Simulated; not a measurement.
Starting structure for the (111) surface of germanium, Si on one of 1 atoms of the third shell, H on every dangling bond (bottom of the slab: built like the top, H on every dangling bond, free).

```xyz
10
Lattice="4.0729 0.0000 0.0000 -2.0365 3.5273 0.0000 0.0000 0.0000 30.0000" Properties=species:S:1:pos:R:3 pbc="T T T"
Ge     0.0000     0.0000     9.5960
Ge     0.0000     2.3515    10.4273
Ge     0.0000     2.3515    12.9215
Ge     2.0365     1.1758    13.7529
Ge     2.0365     1.1758    16.2470
Si     0.0000     0.0000    17.0784
Ge     0.0000     0.0000    19.5726
Ge     0.0000     2.3515    20.4040
H      0.0000     0.0000     8.0260
H      0.0000     2.3515    21.9740
```

Calculation: PBE (plane waves to 420 eV, PAW).

Model: 10-atom slab, 13.9 Å thick at the start with caps and adatoms (thin: gaps and levels are the slab's own), 8x8x1 mesh, Fermi-Dirac 0.025 eV, dipole correction, 2 atoms held, the rest relaxed; start symmetry kept, larger cells not searched; no spin, no spin-orbit, no U. Held atoms (counted from 1): 4, 5.

**Question.** Which atoms move most when this structure relaxes, how far, and what energy is gained?

**Answer.** the energy falls by 0.054 eV. In PBE it lies 0.14 eV a 1x1 cell over the lowest computed structure of the same composition (Si on all surface atoms, H on every dangling bond). Moves over a fifth of the largest (Å, atoms counted from 1):

| atom | Δx | Δy | Δz |
|---|---|---|---|
| H10 | 0.00 | 0.00 | -0.19 |
| Ge8 | 0.00 | 0.00 | -0.18 |
| Ge7 | 0.00 | 0.00 | -0.14 |
| H9 | 0.00 | 0.00 | 0.07 |
| Ge1 | 0.00 | 0.00 | 0.06 |
| Si6 | 0.00 | 0.00 | -0.06 |

Path of the relaxation:

| step | E − E_final (eV) | largest force component (eV/Å) |
|---|---|---|
| 1 | 0.054 | 0.214 |
| 2 | 0.004 | 0.177 |
| 3 | 0.000 | 0.042 |
| 4 | 0.000 | 0.004 |
